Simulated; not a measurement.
Start from MgTe in the wurtzite structure (space group P6_3mc, No. 186; a = 4.609 Å, c = 7.501 Å). Axes: x lies along a and z along c of the hexagonal cell.

Level of theory: plane-wave PAW DFT at the PBE level (unnamed code 420 eV), no spin-orbit coupling, earlier PAW set.

It is then changed as follows: a pure shear with ε_xy = ε_yx = 0.0173; the atoms relax in the strained cell.

### Question
Predict the stress tensor and what it implies for the stiffness.

### Answer
Stress of the strained cell less that of the base (GPa, compression positive):
```
  -0.02   -0.40    0.00
  -0.40    0.02    0.00
   0.00    0.00   -0.02
```

Then −Δσ/γ with γ = 2ε = 0.0346 gives secant stiffness values (nonlinear terms included at this strain): C66 ≈ 12 GPa.

No phonon test of stability was made.
